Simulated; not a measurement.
HfSi2 under a change: Si → Mg

Start from HfSi2 (space group Cmcm, No. 63; a = 3.650 Å, b = 14.350 Å, c = 3.635 Å).

Now apply this change: every Si is replaced by Mg; the structure is relaxed again.

All numbers come from Kohn–Sham DFT with the PBEsol functional, run with PAW and 420 eV plane waves, without spin-orbit coupling. k-mesh 11×11×11 (Γ-centred); smearing 0.05 eV (Fermi–Dirac), for the changed cell.

| quantity | base | changed | shift |
|---|---|---|---|
| volume per atom | 15.87 Å³ | 21.32 Å³ | +5.45 Å³ |
| density | 8.19 g/cm³ | 5.90 g/cm³ | -2.29 g/cm³ |
| space group | Cmcm (No. 63) | Cmcm (No. 63) | – |
| shortest interatomic distance | 2.412 Å | 3.018 Å | +0.606 Å |
| band gap | zero | zero | – |

Final structure:

```
CELL_PARAMETERS angstrom
      2.24287    -6.46383     0.00000
      2.24287     6.46383     0.00000
      0.00000     0.00000     4.41173
ATOMIC_POSITIONS crystal
  Mg 0.91640 0.08360 0.75000
  Mg 0.08360 0.91640 0.25000
  Mg 0.25110 0.74890 0.75000
  Mg 0.74890 0.25110 0.25000
  Hf 0.57965 0.42035 0.75000
  Hf 0.42035 0.57965 0.25000
```

No phonon test of stability was made. As relaxed here, HfMg2 is a hypothetical phase, not in the database extracts checked. All final runs are without spin polarisation. HfMg2 changed shape or symmetry markedly on relaxing and may have left the parent's structure type. HfMg2 has a high density of states at the Fermi level and may be magnetic at this level.
